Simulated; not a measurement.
Structures of equal composition on the (000-1) surface of 4H silicon carbide (C plane on top): 2x2 C adatom at H3; 2x2 C adatom at T1; 2x2 C adatom at T4. The slabs share one bottom face, and each structure is named by its start. These are constructed structures in small cells; real faces may alloy, dewet or reconstruct in larger ones, and not all known structures of the face are among them. Slabs of about 11 Å with all that they carry, Fermi-Dirac smearing of 0.025 eV. Bottom of the slabs: H caps. Relaxed from the named starts with such symmetry as they have, on meshes of like density; energies extrapolated to zero smearing; no spin-orbit coupling, no U. All three ran without spin, which can put structures with half-filled dangling bonds too high.

Host crystal: 4H silicon carbide, with a band gap (PBE, scalar-relativistic without spin-orbit coupling).

These are r2SCAN, at the PBE geometry (plane waves to 500 eV, PAW) values and carry that method's errors.

### Question
Order them by energy per 1x1 cell (lowest first) at the level r2SCAN, at the PBE geometry.

### Answer
2x2 C adatom at H3 (0.000 eV), 2x2 C adatom at T1 (0.249 eV, no gap over 0.04 eV on the mesh), 2x2 C adatom at T4 (0.344 eV, a narrow gap of 0.29 eV by band count)
